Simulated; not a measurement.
**Effect of biaxial strain +2.08 %, plane normal [111], relaxed out of plane on RbBr**

The parent structure is RbBr in the rock salt structure (space group Fm-3m, No. 225; a = 6.8433 Å). Axes: x, y, z lie along the cube axes.

Perturbation: tensile biaxial strain of 2.08 % in the plane normal to [111], as in epitaxy on a mismatched substrate; the out-of-plane cell vector and the atoms relax.

Calculations: PBEsol, no SOC. Γ-centred 8×8×8 mesh, Fermi–Dirac width 0.05 eV.

The volume per atom increases by 0.65 Å³ to 40.71 Å³ and the space group changes from Fm-3m (No. 225) to R-3m (No. 166). The shortest interatomic distance rises by 0.020 Å to 3.442 Å and the energy goes up by 1.8 meV/atom. The pressure (mean of the normal stresses, compression positive) falls by 2.32 kbar, from 0.1 kbar to -2.3 kbar and the band gap drops by 0.09 eV (4.22 eV → 4.13 eV). The gap character is still direct at Γ and the electron mass goes from 0.36 mₑ (at Γ) to 0.37 mₑ (at Γ). The hole mass comes out as 0.71 mₑ out of plane, 2.4 mₑ in plane (at Γ) and the valence-band top at Γ (three highest levels, from the VBM) goes from 0.00, 0.00, 0.00 eV to 0.00, -0.07, -0.07 eV. The valley order (the lowest conduction-band minima on the path, energy above the VBM, named in the base's zone) goes from Γ 4.22 eV; X along ⟨100⟩ 5.50 eV to Γ 4.13 eV; X along [001] 5.47 eV and the out-of-plane strain comes out as -2.46 %. The ratio −ε⊥/ε∥ amounts to 1.19 and the mean in-plane stress (compression positive) is -0.3 GPa.

Cost of the whole job for the changed cell (relaxation, final SCF and bands): very roughly 30 core-seconds.

Masses are band curvatures over ±0.01 Å⁻¹ around the edge. No phonon test of stability was made. Labels are those of the standard path for the cell's own space group.
